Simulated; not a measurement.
## Step by step: energy of one form of C over another

We look at the energy of one form of C over another. The value is E(A) − E(B), in meV per atom.

A: C (P4₁2₁2), 12 atoms in the cell; this is a structure built by hand that this text hasn't matched to a measured one.
```xyz
12
Lattice="3.8019 0.0000 0.0000 0.0000 3.8019 0.0000 0.0000 0.0000 4.6811" Properties=species:S:1:pos:R:3 pbc="T T T"
C      3.5142     0.2878     3.5108
C      1.6132     1.6132     0.0000
C      0.2878     3.5142     1.1703
C      2.1887     2.1887     2.3406
C      2.3605     0.6337     2.4979
C      1.2672     0.4595     3.6681
C      1.4414     3.1682     4.8384
C      2.5347     3.3424     1.3276
C      0.4595     1.2672     1.0130
C      3.1682     1.4414    -0.1573
C      3.3424     2.5347     3.3535
C      0.6337     2.3605     2.1833
```

B: C (R-3c), 12 atoms in the cell; this is a structure built by hand that this text hasn't matched to a measured one.
```
C
1.0
    0.00000     0.00000     4.21578
   -5.48118    -3.16456    -1.40526
    5.48118    -3.16456    -1.40526
C
12
Direct
  0.70301   0.12003   0.23995
  0.29699   0.87997   0.76005
  0.58299   0.11992   0.87997
  0.41701   0.88008   0.12003
  0.46306   0.76005   0.88008
  0.53694   0.23995   0.11992
  0.08310   0.88014   0.12009
  0.91690   0.11986   0.87991
  0.20296   0.23995   0.11986
  0.79704   0.76005   0.88014
  0.96301   0.87991   0.76005
  0.03699   0.12009   0.23995
```

Method: PAW, neutral cells at 0 K with nuclei at rest, on structures from PBE. The program runs with its default PAW set. Other levels take these structures. The lattices are those relaxed with PBE, so at other levels the solids can be strained, which adds to the spread. A dispersion term (D3(BJ), or D4 for r2SCAN) was computed beside these levels and is taken off wherever the name lacks it. No phonons were computed, so the higher form may be unstable once its symmetry is let go.

Total energies of the cells in eV, at zero smearing width. They compare only within one column; the weights balance every element.

| cell | atoms | weight | r2SCAN | LDA |
|---|---|---|---|---|
| A: C (P4₁2₁2) | 12 | +1 | -3007.40972 | -2905.20463 |
| B: C (R-3c) | 12 | −1 | -3005.27165 | -2901.56819 |

r2SCAN: (-3007.40972) − (-3005.27165) = -2.138 eV; dividing by 12 atoms gives -178 meV/atom.

LDA: (-2905.20463) − (-2901.56819) = -3.636 eV; dividing by 12 atoms gives -303 meV/atom.

What follows from the r2SCAN value: Against the thermal energy at 300 K, k_BT = 25.9 meV, the difference of 178.2 meV per atom is 6.9 k_BT. To turn the order at 1000 K, where k_BT = 86.2 meV, the higher one would need 2.1 k_B per atom more entropy.
